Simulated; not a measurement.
BaTiO₃ (R3m, No. 160, 5 atoms in the cell; start COD 9014074), treated with PBEsol (plane waves, PAW).

Settings: plane-wave cutoff 520 eV, 8×8×8 k mesh, Fermi–Dirac smearing 0.01 eV, no spin polarisation, scalar-relativistic PAW data made under PBE.

Cell (relaxed at this level):

```yaml
crystal:
  lattice:
    - [2.81732, 1.62658, 2.30833]
    - [-2.81732, 1.62658, 2.30833]
    - [0.00000, -3.25316, 2.30833]
  atoms:
    - { symbol: Ba, position: [0.99869, 0.99869, 0.99869] }
    - { symbol: Ti, position: [0.48767, 0.48767, 0.48767] }
    - { symbol: O, position: [0.51057, 0.51057, 0.01680] }
    - { symbol: O, position: [0.01680, 0.51057, 0.51057] }
    - { symbol: O, position: [0.51057, 0.01680, 0.51057] }
```

What does this level give for the band gap and smallest direct gap on the k points sampled?


- band gap = 2.32 eV
- smallest direct gap on the k points sampled = 2.62 eV

Note: the relaxation could not lower the start's symmetry, so a distorted cell can lie lower.

Spin–orbit coupling is not included.

The computed numbers hold no vibrational or temperature effects.

Computing time: very roughly 22 core-seconds.

The program is a code for electronic structure.
